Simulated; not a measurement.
A one-dimensional Zn body, 11 atoms a period, stretched and compressed along its axis from its relaxed period of 8.736 Å, atoms relaxed at each length.

```xyz
11
Lattice="14.0000 0.0000 0.0000 0.0000 14.0000 0.0000 0.0000 0.0000 8.7358" Properties=species:S:1:pos:R:3 pbc="T T T"
Zn     8.4822     7.0000     0.0000
Zn     5.9851     8.1403     0.7943
Zn     6.7583     5.5058     1.5882
Zn     8.2422     7.8152     2.3827
Zn     5.5244     7.4248     3.1765
Zn     7.5988     5.6272     3.9710
Zn     7.5988     8.3728     4.7648
Zn     5.5244     6.5752     5.5593
Zn     8.2422     6.1848     6.3532
Zn     6.7583     8.4942     7.1477
Zn     5.9851     5.8597     7.9416
```

Computed with PBE (plane waves to 420 eV, PAW). Mesh 1×1×8. No spin polarisation. One-dimensional cell, images about 11 Å apart. A hypothetical model. It keeps the symmetry and period of its start, so it need not be a minimum against all distortions. Pairing along the axis, which can open a gap, is among the distortions not tried. On relaxing, bonds broke or formed, so the name tells the start alone. Buckling under compression is shut out by symmetry and the short period. Energies are free energies at a Fermi–Dirac width of 0.05 eV, from the unstrained cell.

```csv
strain (%),energy (meV a period),axial force (nN)
-3.0,(withheld),(withheld)
-1.5,(withheld),(withheld)
0.0,0,-0.01
+1.5,+19,+0.45
+3.0,+49,+0.13
+6.0,+94,+0.59
```

**Question.** Some entries are withheld; supply them.

**Answer.** 
- -1.5, energy (meV a period): +21
- -1.5, axial force (nN): -0.54
- -3.0, energy (meV a period): +86
- -3.0, axial force (nN): -1.02
